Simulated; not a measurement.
**AlP: response to strain**

The parent structure is AlP in the zinc blende structure (space group F-43m, No. 216; a = 5.508 Å). Axes: x, y, z lie along the cube axes.

Strains are applied to the cell and any free atomic positions relax; under biaxial strain the out-of-plane vector relaxes too; under stress the whole cell relaxes.

Level of theory: PBE, no spin-orbit coupling.

Notes on the quantities. pressure: mean of the normal stresses, compression positive.

```tsv
variant	gap character	shortest interatomic distance	pressure
base	–	2.385 Å	0.00 GPa
biaxial strain −2.70 %, plane normal [001], relaxed out of plane	indirect, Γ → X	___	2.48 GPa
biaxial strain −0.37 %, plane normal [001], relaxed out of plane	indirect, Γ → X	2.382 Å	0.32 GPa
biaxial strain −3.22 %, plane normal [110], relaxed out of plane	indirect, Γ → X	2.337 Å	3.80 GPa
biaxial strain −0.87 %, plane normal [110], relaxed out of plane	indirect, Γ → X	2.371 Å	___
biaxial strain +1.80 %, plane normal [111], relaxed out of plane	indirect, Γ → F	2.387 Å	-2.09 GPa
uniaxial strain ε_xx = −5.84 %	indirect, Γ → M	2.339 Å	5.47 GPa
uniaxial strain ε_yy = −0.66 %	indirect, Γ → M	2.380 Å	0.55 GPa
tensor shear ε_yz = −0.69 %	indirect, Γ → X	2.380 Å	0.00 GPa
uniaxial stress, 1 GPa tension along z	indirect, Γ → X	___	–
```

What belongs in the blanks?


- biaxial strain −2.70 %, plane normal [001], relaxed out of plane, shortest interatomic distance: 2.363 Å
- biaxial strain −0.87 %, plane normal [110], relaxed out of plane, pressure: 1.01 GPa
- uniaxial stress, 1 GPa tension along z, shortest interatomic distance: 2.388 Å

Stability under load was not tested beyond the relaxation. Labels are those of the standard path for the cell's own space group.
